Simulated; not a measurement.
Antifluorite Li₂Te, treated with r²SCAN+SOC (plane waves, PAW).

Numerical settings: plane-wave cutoff 560 eV, 10×10×10 k mesh, Fermi–Dirac smearing 0.01 eV, PAW data made under PBE.

The cell is scaled about its equilibrium volume:

```json
[
 {"V (Å³/atom)": "21.637", "P (GPa)": "1.87", "direct gap at Γ (eV)": "3.831", "smallest gap on the k mesh (eV)": "2.599"},
 {"V (Å³/atom)": "22.097", "P (GPa)": "1.18", "direct gap at Γ (eV)": "3.740", "smallest gap on the k mesh (eV)": "2.629"},
 {"V (Å³/atom)": "22.557", "P (GPa)": "0.56", "direct gap at Γ (eV)": "3.653", "smallest gap on the k mesh (eV)": "2.656"},
 {"V (Å³/atom)": "23.018", "P (GPa)": "0.00", "direct gap at Γ (eV)": "3.569", "smallest gap on the k mesh (eV)": "2.682"},
 {"V (Å³/atom)": "23.478", "P (GPa)": "-0.51", "direct gap at Γ (eV)": "3.489", "smallest gap on the k mesh (eV)": "2.705"},
 {"V (Å³/atom)": "23.938", "P (GPa)": "-0.97", "direct gap at Γ (eV)": "3.411", "smallest gap on the k mesh (eV)": "2.727"},
 {"V (Å³/atom)": "24.399", "P (GPa)": "-1.39", "direct gap at Γ (eV)": "3.337", "smallest gap on the k mesh (eV)": "2.748"}
]
```

The fundamental gap (2.68 eV at the equilibrium volume, with added k points) lies elsewhere than Γ–Γ.
